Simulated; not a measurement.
**PBE against r2SCAN: GaN, tensor shear ε_xy = +0.58 %**

Take GaN in the wurtzite structure (space group P6_3mc, No. 186; a = 3.2186 Å, c = 5.2435 Å) as the base. Axes: x lies along a and z along c of the hexagonal cell.

(Cell as relaxed with PBE.)

Levels (PAW, earlier PAW set): PBE (420 eV, no spin-orbit coupling); r2SCAN (500 eV, no spin-orbit coupling).

Each level relaxes its own structure.

```csv
base,PBE,r2SCAN
volume per atom,11.76 Å³,11.37 Å³
lattice parameter a,3.219 Å,3.183 Å
band gap,1.71 eV,2.35 eV
```

The change: tensor shear ε_xy = +0.58 % (engineering shear γ = 0.0116), atoms relaxed at fixed cell.

```json
[
 {"quantity": "shortest interatomic distance", "PBE": "1.965 Å", "r2SCAN": "?"},
 {"quantity": "band gap", "PBE": "1.68 eV", "r2SCAN": "?"},
 {"quantity": "electron mass (principal values)", "PBE": "0.14, 0.16, 0.16 mₑ (at Γ)", "r2SCAN": "?"}
]
```

**Question.** What does r2SCAN give?

**Answer.** 
- shortest interatomic distance, r2SCAN: 1.944 Å
- band gap, r2SCAN: 2.32 eV
- electron mass (principal values), r2SCAN: 0.17, 0.19, 0.19 mₑ (at Γ)

PBE's shortest interatomic distance lies 0.0215 Å above r2SCAN's (1.1 %); PBE's band gap lies 0.64 eV below r2SCAN's. Neither level is exact; r2SCAN is the comparison here, not a measurement.

The cells carry an imposed strain or load. Effective masses come from finite differences of ±0.01 Å⁻¹. Whether these cells are dynamically stable was not tested.
